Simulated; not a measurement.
## Zn: stress against strain

Zn (hcp, P6_3/mmc, 15.202 Å³/atom at rest, c along z) under a strain ε along a direction in the basal plane (axis x), the other axes held. PBE in a plane-wave DFT program (PAW, default set), 420 eV, 25×25×11 Γ-centred mesh, Fermi-Dirac smearing 0.10 eV; in all rows here the ions keep the fractional positions of ideal hcp, so the elastic constant is a clamped-ion one. Stress is positive for a compressed cell.

Here s stands for strain and y for stress xx.

| strain (%) | stress xx (GPa) |
|---|---|
| -3.00 | ? |
| -1.50 | 2.66 |
| -1.00 | 1.74 |
| -0.50 | 0.85 |
| 0.00 | 0.00 |
| 0.50 | -0.82 |
| 1.00 | -1.59 |
| 1.50 | -2.31 |

The 7 complete rows are fitted with a straight line, y against s. Means: s 0, y 0.076. About the means, the sum of products is -11.620 and the sum of squares of s is 7.0000; the slope is their ratio. Least squares gives y = 0.076 - 1.6600·s. Residuals (row less fit): 0.094, 0.004, -0.056, -0.076, -0.066, -0.006, 0.104; standard error 0.081 (degrees of freedom: 5). The slope gives the elastic constant C11 = 166 ± 3 GPa.

Question: What does the fit predict for y at s = -3.00, and how far is the calculated value from it?

Answer: y = 0.076 - 1.6600 × (-3.0) = 5.056 GPa. The calculation gives 5.69 GPa, 0.634 GPa above the prediction (7.9 % of the range of y in the table). The row lies outside the fitted rows, so this is an extrapolation. From the scatter of the fitted rows alone, a prediction at this place has a standard error of 0.127 GPa, so the miss is 5.0 times that.

The residuals are positive at both ends and negative in the middle, so the stress curves upwards against strain, and the miss at -3.00 % has the sign that this curvature gives. In a metal these values are sensitive to mesh and smearing; energies are taken to zero smearing, stresses follow the free energy. Rows are the converged runs of the series near zero and its far end; series whose fitted rows scatter by over a few per cent of the range, as at a crossing or softening among them, aren't shown in this form. Most that stay on the fit to the last digits aren't either.
